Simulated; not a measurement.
Consider Cu in the fcc (Cu type) structure (space group Fm-3m, No. 225; a = 3.564 Å).

Structures relaxed with DFT with PBEsol, PAW potentials and a 420 eV plane-wave cutoff, no spin-orbit coupling.

Base:

Simulated powder pattern, Cu Kα1, λ = 1.54056 Å (kinematic, ideal powder, no thermal factors, no anomalous dispersion; the 10 strongest lines at most, above 2 %, up to 2θ = 90°):

| 2θ (°) | I/Imax (%) | hkl |
|---|---|---|
| 43.97 | 100 | (111) |
| 51.23 | 47 | (200) |
| 75.37 | 26 | (220) |

Now apply this change: a fraction x = 0.667 of the Cu sites is given to Ni, ordered in a cell of 3 atoms (starting symmetry P-3m1) and fully relaxed.

Starting cell:

```
CELL_PARAMETERS angstrom
     -1.74855     0.00000    -1.74855
      1.74855    -1.74855     0.00000
     -3.49710    -3.49710     3.49710
ATOMIC_POSITIONS crystal
  Ni 0.00000 0.00000 0.00000
  Ni 0.33333 0.66667 0.66667
  Cu 0.66667 0.33333 0.33333
```

Task: Predict the new powder pattern.

Result: 
Simulated powder pattern, Cu Kα1, λ = 1.54056 Å (kinematic, ideal powder, no thermal factors, no anomalous dispersion; the 10 strongest lines at most, above 2 %, up to 2θ = 90°):

| 2θ (°) | I/Imax (%) | hkl |
|---|---|---|
| 44.74 | 34 | (003) |
| 44.98 | 100 | (101) |
| 52.35 | 62 | (012) |
| 77.02 | 18 | (104) |
| 77.36 | 17 | (110) |

The indices refer to each structure's own conventional cell; one index is shown for lines that coincide. The space group is now P-3m1 (No. 164).

The magnetic state is the one reached from the starting moments; the real material's order can differ, and small cells can't hold many antiferromagnetic ones. Each cell is one ordered arrangement of few atoms, which overstates ordering effects compared with a random alloy. Stability against distortions was not tested. Spin-polarised in the final run: CuNi2; the other runs are not.
